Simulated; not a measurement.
Given:

A slab with vacuum along the third vector:

```xyz
48
Lattice="5.3788 0.0000 0.0000 -0.8717 7.3243 0.0000 0.0000 0.0000 29.5000" Properties=species:S:1:pos:R:3 pbc="T T T"
O      5.0294     2.6143     8.2174
O      2.1932     2.5360     8.2628
O      3.8931     6.9114     8.3498
Zr     0.9930     4.2299     8.6025
Zr     0.9209     0.8577     8.7183
O      1.1431     6.3223     8.5152
O      2.6474     4.5325     9.7509
Zr     3.6804     2.7143     9.8178
Zr     2.8207     6.6009     9.9654
O     -0.0708     4.1466    10.2305
O      2.4072     0.9556    10.2898
O      5.1113     1.0565    10.4171
O      3.9797     6.1730    11.7854
O      1.2757     6.0935    11.8853
O      3.6994     3.1061    11.9463
Zr     0.9488     0.5287    12.1285
Zr     0.0186     4.4030    12.3137
O      1.0113     2.6036    12.4631
O      2.6681     0.8093    13.3571
Zr     2.7415     6.3217    13.5499
Zr     2.7223     2.8587    13.7225
O     -0.0263     0.2630    13.8813
O      1.4798     4.6147    14.0026
O      4.1598     4.5735    14.0378
O      3.9827     2.3939    15.4622
O      1.2839     2.3527    15.4974
O      2.7900     6.7044    15.6187
Zr     0.0414     4.1088    15.7775
Zr     0.0222     0.6458    15.9501
O      0.0956     6.1582    16.1429
O      1.7524     4.3639    17.0370
Zr     2.7451     2.5645    17.1863
Zr     1.8149     6.4388    17.3715
O      4.4432     3.8614    17.5537
O      1.4880     0.8740    17.6147
O      4.1629     0.7945    17.7146
O      3.0313     5.9110    19.0829
O      0.3565     6.0118    19.2102
O      2.8345     2.8209    19.2695
Zr    -0.0570     0.3666    19.5346
Zr     4.4621     4.2531    19.6822
O      0.1163     2.4349    19.7491
O      1.6206     0.6452    20.9848
Zr     1.8428     6.1097    20.7817
Zr     1.7707     2.7375    20.8975
O      4.2494     0.0560    21.1502
O      0.5705     4.4314    21.2372
O      3.1132     4.3531    21.2826
```

Model: 48-atom slab, O32Zr16, 13.2 Å thick at the start, 3x2x1 mesh, Fermi-Dirac 0.025 eV, dipole correction, single point; on the structure that PBE left under its start's symmetry; no spin, no spin-orbit, no U.

### Question
Estimate the highest filled level below the top vacuum level that HSE06, at the PBE geometry returns for this input.

### Answer
6.88 eV

### Question
What ionisation potential (bulk valence edge below the top vacuum level) does HSE06, at the PBE geometry give?

### Answer
6.89 eV

### Question
What is the computed gap of the slab on its k-mesh (HSE06, at the PBE geometry)?

### Answer
5.23 eV

### Question
What surface energy (mean of both faces) does HSE06, at the PBE geometry give?

### Answer
1.33 J/m²
